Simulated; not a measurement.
Worked example: self-consistent single point of Zn (P6_3/mmc, 2 atoms in the cell) in the unnamed code.

Method of the run: LDA (PW92), PAW files made with PBE (plane waves; the unnamed code).

```xyz
2
Lattice="1.3300 -2.3036 0.0000 1.3300 2.3036 0.0000 0.0000 0.0000 4.9500" Properties=species:S:1:pos:R:3 pbc="T T T"
Zn     1.3300     0.7679     1.2375
Zn     1.3300    -0.7679     3.7125
```

Reference input (self-consistent single point, DFT, PBE, plane waves, PAW files): kpoints.mp_grid.grid = 14 14 7; hamiltonian.xc = pbe; hamiltonian.pseudopotentials = {kind: paw} (an earlier, softer set of the program's PAW files); scf.occupations.method = fermi_dirac; scf.occupations.width = 0.05 eV. This run's input differs from it in these lines:

Unnamed-code input:
```diff
@@ -11,3 +11,3 @@
 hamiltonian:
-  xc: pbe
+  xc: lda
   pseudopotentials: { paw: { folder: ./paw }, kind: paw }
```

Output (repeated stretches shortened):

```
SCF iter   1: F=—  HF=-6492.688171 eV  |F-HF|=—  |Δ(HF+E_count)|=         —  Δρ=6.05e-2  dr2=8.48e-1  ethr=3.10e-3  ⟨swp⟩=6.2  Hψ=9112  notcnv=0
all-band conjugate gradients solve this SCF's bands
preconditioner: auto → none
SCF iter   2: F=—  HF=-6492.474861 eV  |F-HF|=—  |Δ(HF+E_count)|=   2.13e-1  Δρ=2.16e-2  dr2=7.16e-2  ethr=3.10e-3  ⟨swp⟩=2.0  Hψ=3747  notcnv=0  defer=1
   [... lines left out ...]
SCF iter   4: F=—  HF=-6492.422400 eV  |F-HF|=—  |Δ(HF+E_count)|=   2.90e-3  Δρ=4.67e-3  dr2=1.97e-3  ethr=8.39e-5  ⟨swp⟩=2.0  Hψ=3061  notcnv=0  defer=1
SCF iter   5: F=—  HF=-6492.423193 eV  |F-HF|=—  |Δ(HF+E_count)|=   7.93e-4  Δρ=6.17e-4  dr2=3.58e-5  ethr=8.21e-6  ⟨swp⟩=2.0  Hψ=2604  notcnv=0  defer=1
SCF iter   6: F=—  HF=-6492.423201 eV  |F-HF|=—  |Δ(HF+E_count)|=   7.96e-6  Δρ=7.50e-5  dr2=5.54e-7  ethr=1.49e-7  ⟨swp⟩=2.0  Hψ=2675  notcnv=0  defer=1
SCF iter   7: F=-6492.423201 eV  HF=-6492.423201 eV  |F-HF|=6.08e-10  |Δ(HF+E_count)|=   1.08e-7  Δρ=3.88e-6  dr2=1.81e-9  ethr=4.17e-10  ⟨swp⟩=6.9  Hψ=8163  notcnv=0
SCF 1 converged in 7 iterations: F = -6492.423201 eV  dr2 = 1.81e-9
Free energy (F): -6492.423201 eV
Internal energy: -6492.418073 eV  (E = F + TS)
E sigma→0 (E₀):  -6492.420637 eV
Entropy (-TS):   -0.005128 eV (-2.564 meV/atom)
Fermi energy:    10.595427 eV
--- Forces (eV/Å), atoms counted from 1 ---
  atom   1  Zn    -0.00000000     0.00000000     0.00000000
  atom   2  Zn    -0.00000000    -0.00000000     0.00000000
--- Stress (GPa, compression-positive) ---
       -9.188172       0.000000       0.000000
        0.000000      -9.188172       0.000000
        0.000000       0.000000      -7.597121
  P = ⅓ Tr σ = -8.6578 GPa (-86.578 kbar)
  The stress holds the Pulay correction. Without it, at fixed plane waves, as pw.x and ABINIT print it: P = -8.7116 GPa
```

The run converged in 7 iterations. Against the reference run the pressure goes from -0.06 to -8.66 GPa.

The starting cell has typed, rounded lattice constants, without a prior relaxation at this level. With a pressure of about -9 GPa the cell is away from its equilibrium volume at this level. The unnamed code's pressure includes its estimate of the finite-basis (Pulay) stress.
